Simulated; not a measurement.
# Response to strain in V2GeC

The reference is V2GeC (space group P6_3/mmc, No. 194; a = 2.969 Å, c = 12.087 Å; a cell from a computed database, its experimental status unchecked). Axes: x lies along a and z along c of the hexagonal cell.

Strains are applied to the cell and any free atomic positions relax; under biaxial strain the out-of-plane vector relaxes too.

Computed with PBEsol, spin-orbit coupling left out.

Notes on the quantities. energy relative to the base: free energy F.

```csv
change,volume per atom,energy relative to the base,largest internal atomic displacement
base,11.53 Å³,0 meV/atom,–
"biaxial strain +0.23 %, plane normal [001], relaxed out of plane",11.56 Å³,–,–
isotropic strain −5.52 %,9.73 Å³,+0.244 eV/atom,0.053 Å
isotropic strain −5.18 %,9.83 Å³,+0.212 eV/atom,0.051 Å
uniaxial strain ε_zz = −3.53 %,11.13 Å³,+15 meV/atom,0.019 Å
```

Without a gap, meshes like the base's 18×18×4 leave anisotropic stresses uncertain by several tenths of a GPa, and small strain energies with them. Stability against distortions was not tested. Seeded moments were not kept for the base. The final runs are not spin-polarised.
